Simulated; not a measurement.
Take AlN in the zinc blende structure (space group F-43m, No. 216; a = 4.403 Å) as the base. Axes: x, y, z lie along the cube axes.

(Cell as relaxed with PBE.)

Levels (PAW): PBE (420 eV, no SOC); r2SCAN (500 eV, without spin-orbit coupling).

Each level relaxes its own structure.

| base | PBE | r2SCAN |
|---|---|---|
| volume per atom | 10.67 Å³ | 10.43 Å³ |
| lattice parameter a | 4.403 Å | 4.370 Å |
| band gap | 3.31 eV | 3.94 eV |

One thing is altered: a free-standing slab of 7 layers (14 atoms, 2 a layer) is cut normal to [110], with 15 Å of vacuum and the in-plane cell held at bulk.

```csv
quantity,PBE,r2SCAN
shift of the gap caused by the change,-0.78 eV,…
band gap,2.53 eV,…
shortest interatomic distance,1.794 Å,…
excess energy per area of both faces (slab less bulk energy over the cell's area: twice a surface energy),4.45 J/m²,…
```

Task: Given the PBE results, estimate those of r2SCAN.

Result: 
- shift of the gap caused by the change, r2SCAN: -0.83 eV
- band gap, r2SCAN: 3.11 eV
- shortest interatomic distance, r2SCAN: 1.779 Å
- excess energy per area of both faces (slab less bulk energy over the cell's area: twice a surface energy), r2SCAN: 5.04 J/m²

PBE's shift of the gap caused by the change lies 0.05 eV above r2SCAN's; PBE's band gap lies 0.58 eV below r2SCAN's; PBE's shortest interatomic distance lies 0.015 Å above r2SCAN's (0.8 %); PBE's excess energy per area of both faces lies 0.59 J/m² below r2SCAN's. Neither level is exact; r2SCAN is the comparison here, not a measurement.

The excess energy carries the mismatch between the slab's and the bulk's meshes. No phonon test of stability was made. This is not the structure that AlN has at room temperature and ambient pressure.
